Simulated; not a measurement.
An input (PBE/PAW, scalar-relativistic without spin-orbit coupling):

Input:
```yaml
crystal:
  lattice:
    - [5.4465823983, 0, 0]
    - [2.7232911991, 4.7168787207, 0]
    - [2.7232911991, -1.5722929069, 2.2657774078]
  atoms:
    - { symbol: Tl, position: [0, 0, 0] }
    - { symbol: Cl, position: [0, 0.5, 0.5] }
basis: { ecutwfc: 420, ecutrho_ratio: 4, xc_grid: 2, fft_grid_basis: typed }
kpoints: { mp_grid: { grid: [9, 9, 9] } }
hamiltonian:
  xc: pbe
  dispersion: none
  pseudopotentials: { kind: paw }
scf: { occupations: { method: fermi_dirac, width: 0.05 } }
relax: { f_tol: 0.005, max_steps: 50, cell: { stress_tol: 0.01, fix: [a, b, gamma] } }
output: { forces: true, stress: true }
checkpoint: { write: state.ck, write_every: 1000 }
```

Which symmetry and how many k-points will the program report, and about how many plane waves at Γ?

Space group R-3m (ITA 166) with 12 operations, k-points 85 of 729, and 1165 plane waves at Γ.

The cells carry an imposed strain or load. Stability against distortions was not tested. The cell was made from TlCl in the CsCl type structure (space group Pm-3m, No. 221) by this change: biaxial strain −1.25 %, plane normal [111], relaxed out of plane.
